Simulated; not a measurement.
Consider ZnSiP2 in the chalcopyrite structure (space group I-42d, No. 122).

```xyz
8
Lattice="-2.6532 2.6532 5.1899 2.6532 -2.6532 5.1899 2.6532 2.6532 -5.1899" Properties=species:S:1:pos:R:3 pbc="T T T"
Zn     0.0000     0.0000     0.0000
Zn     0.0000     2.6532     2.5949
Si     0.0000     0.0000     5.1899
Si     2.6532     0.0000     2.5949
P      1.2580     1.3266     6.4874
P      1.3266    -1.2580     3.8924
P      1.3952     1.3266     1.2975
P      1.3266     3.9112    -1.2975
```

Cartesian axes are those of the cell as printed.

The values are results of DFT with LDA, PAW potentials and a 420 eV plane-wave cutoff, no spin-orbit coupling, not measurements.

Base values:

The gap character is direct at Γ. The valence-band top at Γ is 0.00, -0.11, -0.11 eV.

The change: uniaxial strain ε_xx = −3.00 %, all other strain components held at zero; the atoms relax in the strained cell.

Q: What happens to the largest internal atomic displacement?

A: The largest internal atomic displacement is 0.012 Å.

Q: Predict the new gap character.

A: The gap character changes from direct at Γ to indirect, Γ → X–F₂ (33 % along).

Q: What does the calculation give for the valence-band top at Γ after the change?

A: The valence-band top at Γ (three highest levels, from the VBM) changes from 0.00, -0.11, -0.11 eV to 0.00, -0.05, -0.19 eV.

Stability against distortions was not tested. Labels are those of the standard path for the cell's own space group.
